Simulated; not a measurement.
Band gap (eV)

Cell A: SiO2 (quartz, P3₁21), 9 atoms in the cell, k-point mesh 12×12×6 on the run's own vectors. Conventional cell: a = 5.020 Å, b = 5.020 Å, c = 5.510 Å, α = 90.00°, β = 90.00°, γ = 120.00°.

Cell B: HfO2 (P2₁/c), 12 atoms in the cell, k-point mesh 8×8×8 on the run's own vectors. Conventional cell: a = 5.1608 Å, b = 5.2123 Å, c = 5.3516 Å, α = γ = 90.00°, β = 99.65°.

Computed with an electronic-structure code (plane waves, PAW), the program's default PAW set, cutoff 420 eV, 500 eV for r2SCAN. The structures are at rest with PBE; other levels are single points on them. Neutral cells; Fermi-Dirac smearing of at most 0.05 eV in the solids, energies taken to zero width. The lattices are those relaxed with PBE, so at other levels the solids can be strained, which adds to the spread. No structure search was made; lower ones may exist. Spin-orbit coupling is left out. A dispersion term ran beside these levels; it doesn't touch the electrons. Gaps are highest filled to lowest empty Kohn-Sham level on the run's k-point mesh, states of defects and surfaces included; edges off the mesh make the true gap smaller, and under 0.08 eV counts as none; a gap is called direct where the least direct separation is within 0.02 eV of it.

```tsv
cell	PBE	r2SCAN
A	5.68 (indirect)	6.32 (indirect)
B	4.04 (indirect)	___
```

**Question.** Complete the blanks.

**Answer.** 
- B, r2SCAN: 4.54 (indirect)

The program is a first-principles code.
